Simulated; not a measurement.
## Worked example: self-consistent single point of ZrS2 (P-3m1, 3 atoms in the cell) in the unnamed code

Method of the run: PBE, PAW files (plane waves; the unnamed code).

The input file:

Unnamed-code input:
```yaml
crystal:
  lattice:
    - [1.835490, -3.179162, 0.000000]
    - [1.835490, 3.179162, 0.000000]
    - [0.000000, 0.000000, 5.837460]
  atoms:
    - { symbol: Zr, position: [0.000000, 0.000000, 0.000000] }
    - { symbol: S, position: [0.333333, 0.666667, 0.250000] }
    - { symbol: S, position: [0.666667, 0.333333, 0.750000] }
basis:
  ecutwfc: 30.9 Ry
kpoints:
  mp_grid: { grid: [8, 8, 4] }
hamiltonian:
  xc: pbe
  pseudopotentials: { paw: { folder: ./paw }, kind: paw }
scf:
  occupations: { method: fermi_dirac, width: 0.0015 Ry }
output:
  forces: true
  eigenvalues: true
  stress: true
```

The program printed (abridged):

```
WARN the atoms were moved onto the symmetric positions of the space group found under crystal.symmetry.tolerance 1.0e-5 (fractional …
WARN dft: RAYON_NUM_THREADS=1 ignored (pool sized by the plan → 1); use --threads N
Pseudopotentials: kind: paw
Pseudopotential: Zr, paw, valence charge 12
Pseudopotential: S, paw, valence charge 6
Crystal: 3 atoms, lattice volume = 68.127 Å³
Basis set: ecut = 420.4159175005146 eV, 1339 PW (Γ), exchange–correlation on 50×50×80 points (8 copies of the dense FFT grid, shifted against one another)
Bands: 16, of which v1, the nominal top of the filled ones, is band 12 counted from 1 (11 counted from 0)
Symmetry: 12 space group operations
Space group: P-3m1 (ITA 164), of the structure as read, at distance tolerance 4.1e-5 Å
k-points: 35 of 256
Initial density: superposition of atomic densities (chi_scale 0.1, normalization cell, long waves kept (reshape's long-wave potential 0.05 eV rms))
Initial wavefunctions: pseudopotential atomic-orbital guess
Eigensolver: davidson
Functional: x = pbe(κ = 0.804, μ = 0.2195149727645171), c = pbe(β = 0.06672455060314922)
SCF iter   1: F=—  HF=-5993.722921 eV  |F-HF|=—  |Δ(HF+E_count)|=         —  Δρ=4.73e-2  dr2=5.12e0  ethr=3.10e-3  ⟨swp⟩=6.3  Hψ=3440  notcnv=0
all-band conjugate gradients solve this SCF's bands
preconditioner: auto → Resta (q_TF=auto, 2.293 Å⁻¹)
SCF iter   2: F=—  HF=-5992.860040 eV  |F-HF|=—  |Δ(HF+E_count)|=   8.63e-1  Δρ=2.24e-2  dr2=1.15e0  ethr=3.10e-3  ⟨swp⟩=3.0  Hψ=1158  notcnv=0
SCF iter   3: F=—  HF=-5992.631762 eV  |F-HF|=—  |Δ(HF+E_count)|=   2.28e-1  Δρ=5.18e-3  dr2=2.39e-2  ethr=3.10e-3  ⟨swp⟩=2.8  Hψ=939  notcnv=0
SCF iter   4: F=—  HF=-5992.635180 eV  |F-HF|=—  |Δ(HF+E_count)|=   3.42e-3  Δρ=1.22e-3  dr2=2.31e-3  ethr=9.97e-5  ⟨swp⟩=2.1  Hψ=1079  notcnv=0
SCF iter   5: F=—  HF=-5992.635945 eV  |F-HF|=—  |Δ(HF+E_count)|=   7.66e-4  Δρ=4.27e-4  dr2=1.85e-4  ethr=9.61e-6  ⟨swp⟩=2.0  Hψ=936  notcnv=0
SCF iter   6: F=—  HF=-5992.636244 eV  |F-HF|=—  |Δ(HF+E_count)|=   2.98e-4  Δρ=1.03e-4  dr2=9.61e-6  ethr=7.72e-7  ⟨swp⟩=2.0  Hψ=860  notcnv=0
SCF iter   7: F=—  HF=-5992.636319 eV  |F-HF|=—  |Δ(HF+E_count)|=   7.51e-5  Δρ=2.33e-5  dr2=5.40e-7  ethr=4.00e-8  ⟨swp⟩=2.0  Hψ=831  notcnv=0
SCF iter   8: F=-5992.636320 eV  HF=-5992.636320 eV  |F-HF|=2.83e-8  |Δ(HF+E_count)|=   9.30e-7  Δρ=4.78e-6  dr2=1.87e-8  ethr=4.17e-10  ⟨swp⟩=8.2  Hψ=3079  notcnv=0
SCF 1 converged in 8 iterations: F = -5992.636320 eV  dr2 = 1.87e-8
SCF converged after 8 iterations
Free energy (F): -5992.636320 eV
Harris-Foulkes:  -5992.636320 eV  (|F-HF|=2.83e-8)
Internal energy: -5992.636320 eV  (E = F + TS)
E sigma→0 (E₀):  -5992.636320 eV
Fermi energy:    7.563496 eV
--- Per-component energies (eV) ---
  E_band       = -164.959673
  E_kinetic    = 526.294946
  E_local      = -1264.401260  (includes V_loc(G=0)·N_el)
  E_nonlocal   = 141.532248
  E_hartree    = 446.661590
  E_xc         = -333.103135
  E_vxc        = -348.847389  (∫ρ·V_xc dr)
  E_paw        = -4180.321139  (= ΣΔE_a)
  E_vpaw       = -112.861732  (= ΣTr[D̂ρ^β])
  E_aug_tail   = -0.000024  (compensation charges beyond the density's cutoff)
  E_ewald      = -1329.299547
  E_smearing   = -0.000000  (= −TS)
  E_closure    = -0.000000  (closes the sum)
  Σ components = -5992.636320   (vs F -5992.636320, Δ=0.00e0)
--- Forces (eV/Å), atoms counted from 1 ---
  atom   1  Zr    -0.00000000     0.00000000     0.00000000
  atom   2  S      0.00000000    -0.00000000    -0.14618183
  atom   3  S     -0.00000000     0.00000000     0.14618183
  max |Σ_I F_I| component: 1.85e-17 eV/Å
--- Stress (GPa, compression-positive) ---
        0.460415       0.000000      -0.000000
        0.000000       0.460415       0.000000
       -0.000000       0.000000       1.028092
  P = ⅓ Tr σ = 0.6496 GPa (6.496 kbar)
  The stress holds the Pulay correction. Without it, at fixed plane waves, as pw.x and ABINIT print it: P = 0.6404 GPa
--- Band table (eV; the first three rows and the last of 35) ---
  k-point 0: bands = ["-41.9427", "-19.9975", "-19.8481", "-19.8481", "-5.6251", "-4.1260", "2.6422", "4.3137", "4.3137", "6.9800", "6.9800", "7.1653", "8.6399", "8.6399", "9.3788", "11.8773"]
  k-point 1: bands = ["-41.9427", "-19.9979", "-19.8481", "-19.8481", "-5.5012", "-4.3244", "3.0928", "4.3371", "4.3371", "6.2763", "6.8982", "6.8982", "8.6199", "8.6199", "9.6220", "12.0836"]
  k-point 2: bands = ["-41.9427", "-19.9982", "-19.8481", "-19.8481", "-5.3233", "-4.5730", "3.8191", "4.3613", "4.3613", "5.2530", "6.8186", "6.8186", "8.5993", "8.5993", "9.7336", "12.3061"]
  k-point 34: bands = ["-41.9221", "-20.0564", "-19.9859", "-19.9350", "-4.4419", "-4.2314", "3.2845", "3.6064", "4.3891", "4.8533", "5.2220", "5.6009", "9.1114", "9.9961", "10.1093", "12.1957"]
```

The run converged in 8 iterations.

The starting cell has typed, rounded lattice constants, without a prior relaxation at this level. Its lattice was rescaled by up to half a per cent. The unnamed code's pressure includes its estimate of the finite-basis (Pulay) stress.
